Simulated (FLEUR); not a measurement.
Worked example: self-consistent single point of CaF₂ (Fm-3m, 3 atoms in the cell) in FLEUR.

Method of the run: FLEUR with PBEsol, all-electron FLAPW (FLEUR), scalar-relativistic valence.

```
CELL_PARAMETERS angstrom
      0.00000     2.69045     2.69045
      2.69045     0.00000     2.69045
      2.69045     2.69045     0.00000
ATOMIC_POSITIONS crystal
  Ca 0.00000 0.00000 0.00000
  F  0.75000 0.75000 0.75000
  F  0.25000 0.25000 0.25000
```

Reference input (self-consistent single point, DFT, PBE, all-electron FLAPW (FLEUR), scalar-relativistic valence): Kmax = 4.1 1/bohr; GmaxXC = 16.4 1/bohr; xcFunctional = pbe; jspins = 1; l_soc = F; mode = hist; fermiSmearingEnergy = 0.0001 Htr; mesh (inpgen div1-3) = 11 11 11; inpgen gamma flag = false; Gmax = 16.4 1/bohr; numbands = 0; maxIterBroyd = 25. This run's input differs from it in these lines:

```diff
@@ -15,2 +15,3 @@
 &comp jspins=1 /
+&exco xctyp='PBEs' /
 &kpt div1=11 div2=11 div3=11 /
@@ -27,3 +28,3 @@
       <coreElectrons ctail="T" frcor="F" kcrel="0" coretail_lmax="0"/>
-      <xcFunctional name="pbe" relativisticCorrections="F"/>
+      <xcFunctional name="PBEs" relativisticCorrections="F"/>
       <magnetism jspins="1"/>
```

Output (repeated stretches shortened):

```
 Iteration:     1   Distance:      12.58982294 me/bohr^3
 Iteration:     2   Distance:      10.98120572 me/bohr^3
 Iteration:     3   Distance:       5.52368527 me/bohr^3
 Iteration:     4   Distance:       3.44622121 me/bohr^3
 Iteration:     5   Distance:       0.60345007 me/bohr^3
   [... 6 lines left out ...]
 Iteration:    12   Distance:       0.00044527 me/bohr^3
 Iteration:    13   Distance:       0.00039766 me/bohr^3
 Iteration:    14   Distance:       0.00001343 me/bohr^3
 Iteration:    15   Distance:       0.00000168 me/bohr^3
 Run finished successfully
 Stop message:
   Structural relaxation: Done

[file out, last iteration]
             iter=     16
[...]
          total density-effective poten   -1.3762265683E+03
          total charge density-energy d   -5.5595436802E+01
 Updated energy parameters for spin:           1
[...]
 fermi energy and band-weighting factors:
    0.478230    0.478230    0.586093

[...]
FERMIE:
          first approx. to ef    (T=0)  :   0.060332 htr   (energy of the highest occ. eigenvalue)
          number of occ. states  (T=0)  :        672
          first approx. to seigv (T=0)  :  -8.257635 htr
          sum of weights of occ. states :  12.000000
          sum of semicore charge        :   0.000000 e
FERHIS:  Fermi-Energy by histogram:
          bandgap                     :   0.276345 htr
   [... lines left out ...]
          charge neutrality (T=0)     :   0.000000    (zero if the highest occ. eigenvalue is "entirely" occupied)
 Direct bandgap for spin            1 :   0.28840890351134157       Htr
 ---->    free energy=                      -878.9793210992 htr
   [... lines left out ...]
      extrapolation for T->0
 ---->    total electron energy=            -878.9793210992 htr
 ***** TOTAL FORCES ON ATOMS *****
 TOTAL FORCE FOR ATOM TYPE=  1  X=  0.000   Y=  0.000   Z=  0.000
                       FX_TOT= 0.000000 FY_TOT= 0.000000 FZ_TOT= 0.000000
 TOTAL FORCE FOR ATOM TYPE=  2  X= -2.542   Y= -2.542   Z= -2.542
                       FX_TOT= 0.000000 FY_TOT= 0.000000 FZ_TOT= 0.000000
 Structural relaxation: Done
```

The run converged in 15 iterations. FLEUR gives forces in its relaxation mode, with a further iteration, so its stop message speaks of a relaxation. Against the reference run the gap on the mesh goes from 7.707 to 7.520 eV.

The starting cell comes from a database of computed structures (which also holds hypothetical and non-ambient phases and stackings), without a prior relaxation at this level. Its lattice was rescaled by a random factor within 2.5 % of one. Values depend on the basis (sphere radii, cutoffs, local orbitals), which need not be converged.
